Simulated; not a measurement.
# The (10-11) surface of W2C in its 1x1 cell (cut with top plane W, bottom plane W), outermost plane spacing 0.57 Å in the ideal cut

Method: PBE (plane waves to 420 eV, PAW).

Slab: 36 atoms, C12W24, 12.6 Å thick at the start; k 8x6x1, smearing 0.1 eV, dipole-corrected; all atoms relaxed; start symmetry kept, larger cells not searched; no spin, no spin-orbit, no U.

- surface energy (mean of both faces): 2.81 J/m²
- surface energy before relaxation: 3.53 J/m²
- work function of the top face: 4.10 eV
- energy released by relaxation: 3.11 eV
- cost: roughly 60 core-minutes
